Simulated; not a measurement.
Consider the following.

End structure of a constructed model of the (111) surface of silicon, (√3x√3)R30° Bi adatom at H3 (bottom of the slab: 3 H on 3 bottom sites):

```xyz
28
Lattice="5.8018 3.3497 0.0000 -5.8018 3.3497 0.0000 0.0000 0.0000 29.5000" Properties=species:S:1:pos:R:3 pbc="T T T"
Si     0.0000     0.0000     9.6082
Si    -1.9339     3.3497     9.6082
Si     1.9339     3.3497     9.6082
Si    -3.8679     2.2331    10.3977
Si     0.0000     2.2331    10.3977
Si     3.8679     2.2331    10.3977
Si    -3.8565     2.2265    12.7605
Si    -0.0114     2.2265    12.7605
Si     3.8679     2.2463    12.7605
Si    -1.9339     1.1166    13.6111
Si     1.9339     1.1166    13.5179
Si     0.0000     4.4662    13.5179
Si    -1.9339     1.1166    16.0181
Si     1.9339     1.1166    15.8704
Si     0.0000     4.4662    15.8704
Si     0.0542    -0.0313    16.7056
Si    -1.9339     3.4123    16.7056
Si     1.8797     3.3184    16.7056
Si     0.0663    -0.0383    19.0817
Si    -1.9339     3.4262    19.0817
Si     1.8676     3.3114    19.0817
Si    -3.7346     2.1562    19.8936
Si    -0.1333     2.1562    19.8936
Si     3.8679     2.3870    19.8936
H      0.0149    -0.0086     8.1042
H     -1.9339     3.3669     8.1042
H      1.9190     3.3411     8.1042
Bi    -1.9339     1.1166    21.8959
```

Model: 28-atom slab, 13.2 Å thick at the start with caps and adatoms (thin: gaps and levels are the slab's own), 3x3x1 mesh, Fermi-Dirac 0.025 eV, dipole correction, single point; on the structure that PBE left under its start's symmetry; no spin, no spin-orbit, no U. In PBE it lies 0.16 eV a 1x1 cell over the lowest computed structure of the same composition ((√3x√3)R30° Bi adatom at T4).

### Question
What is the computed gap of the slab on its k-mesh (HSE06, at the PBE geometry)?

### Answer
1.02 eV

### Question
What highest filled level below the top vacuum level does HSE06, at the PBE geometry give?

### Answer
4.54 eV
